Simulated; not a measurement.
Consider a periodic stack without vacuum, hcp Zr (1 0 0) on 4H silicon carbide (0 0 1) (film strained to the substrate, started from cuts of the bulks and a machine-learned relaxation; slabs Si16C16 and Zr8, which can lie off the formulas): substrate slab Si16C16, film Zr8, surface cells [[-1, 1], [-1, -1]] and [[0, 1], [-1, 0]], film strained by -4.3 and +3.7 %, outermost planes C/Si and Zr/Zr as cut, which need not be the usual terminations and can put a slab off its formula. Its start:

```yaml
crystal:
  lattice:
    - [5.35912, 0.00000, -0.13336]
    - [0.00000, 3.09409, 0.05866]
    - [0.31754, -0.76537, 30.50043]
  atoms:
    - { symbol: Si, position: [0.40239, 0.61772, 0.11139] }
    - { symbol: Si, position: [0.90230, 0.11779, 0.11140] }
    - { symbol: Si, position: [0.41332, 0.63664, 0.27728] }
    - { symbol: Si, position: [0.91331, 0.13663, 0.27728] }
    - { symbol: Si, position: [0.24041, 0.12583, 0.19441] }
    - { symbol: Si, position: [0.74029, 0.62579, 0.19442] }
    - { symbol: Si, position: [0.56678, 0.11297, 0.02832] }
    - { symbol: Si, position: [0.06695, 0.61305, 0.02831] }
    - { symbol: C, position: [0.40544, 0.62424, 0.17318] }
    - { symbol: C, position: [0.90547, 0.12419, 0.17318] }
    - { symbol: C, position: [0.39803, 0.61150, 0.00351] }
    - { symbol: C, position: [0.89809, 0.11159, 0.00356] }
    - { symbol: C, position: [0.24492, 0.13497, 0.25640] }
    - { symbol: C, position: [0.74492, 0.63496, 0.25641] }
    - { symbol: C, position: [0.56745, 0.11638, 0.08963] }
    - { symbol: C, position: [0.06738, 0.61646, 0.08965] }
    - { symbol: Si, position: [0.42701, 0.65579, 0.44303] }
    - { symbol: Si, position: [0.92694, 0.15577, 0.44309] }
    - { symbol: Si, position: [0.43592, 0.66211, 0.60882] }
    - { symbol: Si, position: [0.93588, 0.16252, 0.60890] }
    - { symbol: Si, position: [0.26480, 0.16098, 0.52556] }
    - { symbol: Si, position: [0.76493, 0.66083, 0.52558] }
    - { symbol: Si, position: [0.58702, 0.14726, 0.36024] }
    - { symbol: Si, position: [0.08702, 0.64727, 0.36027] }
    - { symbol: C, position: [0.43016, 0.65998, 0.50552] }
    - { symbol: C, position: [0.93025, 0.15992, 0.50556] }
    - { symbol: C, position: [0.41854, 0.64559, 0.33934] }
    - { symbol: C, position: [0.91865, 0.14560, 0.33934] }
    - { symbol: C, position: [0.26743, 0.16088, 0.58852] }
    - { symbol: C, position: [0.76765, 0.66099, 0.58853] }
    - { symbol: C, position: [0.59201, 0.15454, 0.42245] }
    - { symbol: C, position: [0.09195, 0.65451, 0.42248] }
    - { symbol: Zr, position: [0.10354, 0.65424, 0.68136] }
    - { symbol: Zr, position: [0.60327, 0.15404, 0.68129] }
    - { symbol: Zr, position: [0.22635, 0.14108, 0.76998] }
    - { symbol: Zr, position: [0.72637, 0.64066, 0.76983] }
    - { symbol: Zr, position: [0.07272, 0.62064, 0.86015] }
    - { symbol: Zr, position: [0.57285, 0.12135, 0.86005] }
    - { symbol: Zr, position: [0.22935, 0.11008, 0.95089] }
    - { symbol: Zr, position: [0.72943, 0.61016, 0.95089] }
```

The start was prepared with a machine-learned potential, and the result is one local minimum, with the in-plane cell held and forces under 0.04 eV/Å; the film was cut as (1 0 0), but in the start above it has already rearranged into four flat, close-packed planes stacked as in hcp Zr (0 0 1), so the film's named plane and strains describe only the original cut.

Level of theory: PBE (plane waves to 420 eV, PAW). Scalar-relativistic, without spin–orbit coupling; the runs are not spin-polarised; PBE gaps are too small against experiment. Its k-point mesh 5×8×1, Fermi–Dirac width 0.05 eV.

Question: Predict the relaxed interface.

Answer: interface area: 16.6 Å²
period: 30.67 Å
heights between the nearest atoms of the two slabs at the two interfaces: 2.51 and 1.73 Å
Si–Zr contacts across the interfaces within 1.22 times the sum of covalent radii: 12, mean 3.03 Å
C–Zr contacts across the interfaces within 1.22 times the sum of covalent radii: 6, mean 2.49 Å
estimate of the barrier: withheld, since the two interfaces are unlike
slope of the mean potential energy in the substrate: +2.8 MV/cm × e
